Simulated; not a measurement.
A structure of Si 3C slid on a shuffle plane off equilibrium:

```yaml
crystal:
  lattice:
    - [3.86787, 0.00000, 0.00000]
    - [-1.93394, 3.34968, 0.00000]
    - [1.54715, 0.00000, 18.94864]
  atoms:
    - { symbol: Si, position: [0.00000, 0.00000, 0.00000] }
    - { symbol: Si, position: [0.95000, 0.00000, 0.12500] }
    - { symbol: Si, position: [0.26667, 0.66667, 0.16667] }
    - { symbol: Si, position: [0.21667, 0.66667, 0.29167] }
    - { symbol: Si, position: [0.53333, 0.33333, 0.33333] }
    - { symbol: Si, position: [0.48333, 0.33333, 0.45833] }
    - { symbol: Si, position: [0.80000, 0.00000, 0.50000] }
    - { symbol: Si, position: [0.75000, 0.00000, 0.62500] }
    - { symbol: Si, position: [0.06667, 0.66667, 0.66667] }
    - { symbol: Si, position: [0.01667, 0.66667, 0.79167] }
    - { symbol: Si, position: [0.33333, 0.33333, 0.83333] }
    - { symbol: Si, position: [0.68333, 0.33333, 0.95833] }
```

Calculation: PBE (plane waves to 420 eV, PAW). No spin–orbit coupling. Its k-point mesh 9×9×2, Fermi–Dirac width 0.01 eV.

Problem. What forces act on the atoms (eV/Å, in the order given)?

Solution. 
```json
[
 {"atom": "Si1", "Fx": "0.110", "Fy": "-0.092", "Fz": "-0.008"},
 {"atom": "Si2", "Fx": "-0.127", "Fy": "-0.111", "Fz": "0.154"},
 {"atom": "Si3", "Fx": "0.016", "Fy": "0.010", "Fz": "-0.058"},
 {"atom": "Si4", "Fx": "-0.022", "Fy": "-0.015", "Fz": "0.054"},
 {"atom": "Si5", "Fx": "0.003", "Fy": "0.008", "Fz": "-0.053"},
 {"atom": "Si6", "Fx": "-0.003", "Fy": "-0.008", "Fz": "0.053"},
 {"atom": "Si7", "Fx": "0.022", "Fy": "0.015", "Fz": "-0.054"},
 {"atom": "Si8", "Fx": "-0.016", "Fy": "-0.010", "Fz": "0.058"},
 {"atom": "Si9", "Fx": "0.127", "Fy": "0.111", "Fz": "-0.154"},
 {"atom": "Si10", "Fx": "-0.110", "Fy": "0.092", "Fz": "0.008"},
 {"atom": "Si11", "Fx": "0.841", "Fy": "-0.054", "Fz": "0.536"},
 {"atom": "Si12", "Fx": "-0.841", "Fy": "0.054", "Fz": "-0.536"}
]
```
